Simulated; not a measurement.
A structure of (PbSe)6/(PbTe)6 rock salt (001) superlattice on PbSe +3.0% off equilibrium:

```yaml
crystal:
  lattice:
    - [4.52926, 0.00000, 0.00000]
    - [0.00000, 4.52926, 0.00000]
    - [0.00000, 0.00000, 38.29071]
  atoms:
    - { symbol: Pb, position: [0.00000, 0.00000, 0.00000] }
    - { symbol: Se, position: [0.50000, 0.50000, 0.00000] }
    - { symbol: Pb, position: [0.50000, 0.50000, 0.07945] }
    - { symbol: Se, position: [0.00000, 0.00000, 0.07945] }
    - { symbol: Pb, position: [0.00000, 0.00000, 0.15889] }
    - { symbol: Se, position: [0.50000, 0.50000, 0.15889] }
    - { symbol: Pb, position: [0.50000, 0.50000, 0.23834] }
    - { symbol: Se, position: [0.00000, 0.00000, 0.23834] }
    - { symbol: Pb, position: [0.00000, 0.00000, 0.31778] }
    - { symbol: Se, position: [0.50000, 0.50000, 0.31778] }
    - { symbol: Pb, position: [0.50000, 0.50000, 0.39723] }
    - { symbol: Se, position: [0.00000, 0.00000, 0.39723] }
    - { symbol: Pb, position: [0.00000, 0.00000, 0.48056] }
    - { symbol: Te, position: [0.50000, 0.50000, 0.48056] }
    - { symbol: Pb, position: [0.50000, 0.50000, 0.56778] }
    - { symbol: Te, position: [0.00000, 0.00000, 0.56778] }
    - { symbol: Pb, position: [0.00000, 0.00000, 0.65500] }
    - { symbol: Te, position: [0.50000, 0.50000, 0.65500] }
    - { symbol: Pb, position: [0.50000, 0.50000, 0.74222] }
    - { symbol: Te, position: [0.00000, 0.00000, 0.74222] }
    - { symbol: Pb, position: [0.00000, 0.00000, 0.82945] }
    - { symbol: Te, position: [0.50000, 0.50000, 0.82945] }
    - { symbol: Pb, position: [0.50000, 0.50000, 0.91667] }
    - { symbol: Te, position: [0.00000, 0.00000, 0.91667] }
```

Level of theory: PBE (plane waves to 420 eV, PAW). Scalar-relativistic, without spin–orbit coupling. Its k-point mesh 7×7×1, Fermi–Dirac width 0.01 eV.

### Question
What forces act on the atoms (eV/Å, in the order given), and what is the pressure?

### Answer
```tsv
atom	Fx	Fy	Fz
Pb1	0.000	0.000	0.138
Se2	0.000	0.000	-0.252
Pb3	0.000	0.000	-0.050
Se4	0.000	0.000	-0.015
Pb5	0.000	0.000	-0.003
Se6	0.000	0.000	0.010
Pb7	0.000	0.000	0.003
Se8	0.000	0.000	-0.010
Pb9	0.000	0.000	0.050
Se10	0.000	0.000	0.015
Pb11	0.000	0.000	-0.138
Se12	0.000	0.000	0.252
Pb13	0.000	0.000	-0.088
Te14	0.000	0.000	0.290
Pb15	0.000	0.000	0.025
Te16	0.000	0.000	0.010
Pb17	0.000	0.000	0.002
Te18	0.000	0.000	-0.002
Pb19	0.000	0.000	-0.002
Te20	0.000	0.000	0.002
Pb21	0.000	0.000	-0.025
Te22	0.000	0.000	-0.010
Pb23	0.000	0.000	0.088
Te24	0.000	0.000	-0.290
```

Pressure: 0.23 GPa.
